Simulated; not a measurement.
AlAs (Imm2), r2SCAN with spin-orbit coupling, rigid bands: Condition of this run: uniaxial stress along [110] of -2 GPa (compression positive) (the target of the relaxation). band gap 1.60 eV, N_c = 6.30e18 cm⁻³ and N_v = 9.48e18 cm⁻³ at 300 K, conductivity masses along x (a = (0.03, 2.86, 2.81) Å; b = (2.86, 0.03, 2.81) Å; c = (2.89, 2.89, 0.00) Å) of 0.264 mₑ (electrons) and 0.549 mₑ (holes). Take k_BT = 0.02585 eV.

Question: A film of it is 2 nm thick, with its normal along the direction named. Estimate the confinement energies in an infinite well.

Answer: ħ²π²/(2m t²) = 0.376 eV·nm²/(m/mₑ × t²) gives 356 meV for electrons and 171 meV for holes, so the gap would widen to about 2.13 eV. Finite barriers and nonparabolic bands lower this, and with several valleys or bands the heaviest mass along the normal sets the lowest level, not this average.

Question: What built-in voltage has an abrupt junction with N_A = 1e17 and N_D = 1e17 cm⁻³, all dopants ionised?

Answer: V_bi = E_g/e − (k_BT/e) ln(N_c N_v/(N_A N_D)) = 1.60 − 0.02585 × 8.69 = 1.38 V. It follows the computed gap one for one.

Question: Find the intrinsic carrier density and the intrinsic Fermi level.

Answer: n_i = √(N_c N_v) exp(−E_g/2k_BT) = 7.73e18 × exp(−30.95) = 2.8e5 cm⁻³. The level lies (k_BT/2) ln(N_v/N_c) = 5 meV from mid-gap (positive towards the conduction band). Each 0.1 eV added to the gap lowers n_i by a factor of 6.9.

Rigid, parabolic bands with the computed gap; masses take one relaxation time for all states.
